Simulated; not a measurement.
## MnTlF3 under a change: ↑↓ start, q = (1/2, 1/2, 1/2), 10 atoms

The reference is MnTlF3 (space group Pm-3m, No. 221, within 0.01 Å; a = 4.2481 Å; ferromagnetic; a cell from a computed database, its experimental status unchecked).

Now apply this change: the moments start antiparallel in the pattern ↑↓ in a 10-atom cell (cell doubled with q = (1/2, 1/2, 1/2) in the reciprocal basis of the base), and the cell is relaxed again.

The values are results of PBEsol+U (U_eff on d states: Mn 3.90 eV) (plane waves to 420 eV, PAW, without spin-orbit coupling), not measurements. k-mesh 7×7×7 (Γ-centred); smearing 0.05 eV (Fermi–Dirac), for the changed cell.

| quantity | base | changed | shift |
|---|---|---|---|
| space group (of the atoms, moments ignored) | Pm-3m (No. 221) | Pm-3m (No. 221) | – |
| shortest interatomic distance | 2.124 Å | 2.121 Å | -0.003 Å |
| energy relative to the base (σ→0) | 0 meV/atom | -4 meV/atom | -4 meV/atom |
| band gap | 2.32 eV | 3.42 eV | +1.10 eV |
| gap character (in this cell's own zone, which can be folded) | – | indirect, L → X | – |
| magnetic state | ferromagnetic | antiferromagnetic (moments cancel) | – |
| largest site moment | 4.24 μB | 4.22 μB | -0.02 μB |

Final structure:

```
CELL_PARAMETERS angstrom
      0.00000     4.24244     4.24244
      4.24244     0.00000     4.24244
      4.24244     4.24244     0.00000
ATOMIC_POSITIONS crystal
  Mn 0.00000 0.00000 0.00000
  Mn 0.50000 0.50000 0.50000
  Tl 0.75000 0.75000 0.75000
  Tl 0.25000 0.25000 0.25000
  F  0.75000 0.25000 0.25000
  F  0.25000 0.75000 0.75000
  F  0.75000 0.75000 0.25000
  F  0.25000 0.25000 0.75000
  F  0.25000 0.75000 0.25000
  F  0.75000 0.25000 0.75000
```

The magnetic state is the one reached from the starting moments; the real material's order can differ, and small cells can't hold many antiferromagnetic ones. With Tl present, leaving out spin-orbit coupling can change the band edges. No phonon test of stability was made. The base started in Cm and relaxed to Pm-3m (within 0.01 Å) at this level. Where the two band edges lie in opposite spin channels, the gap is a spin-flip gap. The U values are a database's picks, fitted on other projectors than the ortho-atomic ones used here. L and X are points of the face-centred cubic zone of the 10-atom antiferromagnetic cell, not of the simple cubic zone of Pm-3m.

The program is an electronic-structure code.
